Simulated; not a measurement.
Cu on the 1x1 (110) surface of bcc Ta, one in a 2x2 cell, energies for each (31.2 Å²). Energies are against an atom of fcc Cu, without zero-point or thermal terms; each row is named by its start.

Method: PBE (plane waves to 420 eV, PAW).

Slab: 17 atoms, 6.8 Å thick at the start under the adsorbate (thin: gaps and levels are the slab's own); k 5x5x1, smearing 0.1 eV, dipole-corrected; 8 atoms held, the rest relaxed; each run with such symmetry as its start has; no spin, no spin-orbit, no U, no dispersion correction.

A negative adsorption energy means that the adsorbate is more stable on the surface than in its reference. Starts that drift may end in the same place. Heights count from the host atoms within 0.3 Å of the top one.

```tsv
starting site	E_ads (eV)	height (Å)	nearest host atom (Å)	bonded to	Δ work function (eV)	lateral drift (Å)
top Ta	___	___	Ta 2.40	Ta	-0.80	0.0
hollow Ta-Ta-Ta	-0.10	1.87	Ta 2.59	4 Ta	-0.65	0.6
bridge Ta-Ta (span 2.9 Å)	0.26	2.04	Ta 2.55	4 Ta	___	0.0
bridge Ta-Ta (span 3.3 Å)	-0.10	1.87	Ta 2.59	4 Ta	-0.65	0.0
```

**Question.** Complete the blanks.

**Answer.** 
- top Ta, E_ads (eV): 0.85
- top Ta, height (Å): 2.24
- bridge Ta-Ta (span 2.9 Å), Δ work function (eV): -0.79
